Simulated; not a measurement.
**ZrS2, response to strain**

Base system: ZrS$_{2}$ in the CdI2 type structure (space group P-3m1, No. 164; layered, stacked along the Cartesian z axis).

```yaml
crystal:
  lattice:
    - [3.63482, 0.00000, 0.00000]
    - [-1.81741, 3.14785, 0.00000]
    - [0.00000, 0.00000, 5.71960]
  atoms:
    - { symbol: Zr, position: [0.00000, 0.00000, 0.00000] }
    - { symbol: S, position: [0.33333, 0.66667, 0.25534] }
    - { symbol: S, position: [0.66667, 0.33333, 0.74466] }
```

Cartesian axes are those of the cell as printed.

Strains are applied to the cell and any free atomic positions relax.

The values are results of PBE-D3(BJ) (PAW, no spin-orbit coupling), not measurements.

Notes on the quantities. energy relative to the base: free energy F.

```csv
case,smallest direct gap,band gap,energy relative to the base
base,1.41 eV,0.66 eV,0 meV/atom
uniaxial strain ε_zz = −2.50 %,1.26 eV,0.52 eV,+2.2 meV/atom
uniaxial strain ε_zz = −2.00 %,1.29 eV,0.55 eV,+1.4 meV/atom
uniaxial strain ε_zz = −1.50 %,1.32 eV,0.57 eV,+0.8 meV/atom
uniaxial strain ε_zz = −1.00 %,1.35 eV,0.60 eV,+0.3 meV/atom
uniaxial strain ε_zz = −0.50 %,1.38 eV,0.63 eV,+0.1 meV/atom
uniaxial strain ε_zz = +0.50 %,1.44 eV,0.69 eV,+0.1 meV/atom
uniaxial strain ε_zz = +1.00 %,1.47 eV,0.71 eV,+0.3 meV/atom
uniaxial strain ε_zz = +2.00 %,1.53 eV,0.77 eV,+1.1 meV/atom
uniaxial strain ε_zz = +2.50 %,1.56 eV,0.79 eV,+1.7 meV/atom
```

Whether these cells are dynamically stable was not tested.
